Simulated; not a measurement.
The parent structure is HgI2 in the 2H-MoS2 type structure (space group P6_3/mmc, No. 194; a = 4.071 Å, c = 13.559 Å; a hypothetical phase, not in the database extracts checked; layered, stacked along the Cartesian z axis).

Now apply this change: the layers are restacked (one layer a cell, next layer not shifted, start P-6m2; a/√3 is a third of the long diagonal of a hexagonal layer's cell, and shifts in brackets are in units of the in-plane vectors) and relaxed.

Levels (PAW, earlier PAW set): PBEsol-D3(BJ) (420 eV, no spin-orbit coupling); r2SCAN (500 eV, scalar-relativistic without spin-orbit coupling).

The geometry is relaxed with PBEsol-D3(BJ).

| Quantity | Result |
|---|---|
| PBEsol-D3(BJ) band gap | 0.31 eV |
| PBEsol-D3(BJ) smallest direct gap | 0.40 eV |
| PBEsol-D3(BJ) gap character | indirect, K → M |

### Question
Predict the band gap, hole mass, smallest direct gap and gap character from r2SCAN.

### Answer
The band gap grows by 0.27 eV, from 0.31 eV to 0.58 eV; the hole mass amounts to 0.26 mₑ along c, 3.0 mₑ across (at K); the smallest direct gap grows by 0.28 eV (0.40 eV → 0.68 eV); the gap character (in this cell's own zone, which can be folded) is still indirect, K → M.

Single points use the geometry relaxed with PBEsol-D3(BJ). With Hg and I present, leaving out spin-orbit coupling can change the band edges. Effective masses come from finite differences of ±0.01 Å⁻¹. No phonon test of stability was made. All final runs are without spin polarisation. A zero or small gap of HgI2 can be the functional's error rather than a property of the material. k-point labels follow each cell's own Brillouin zone.
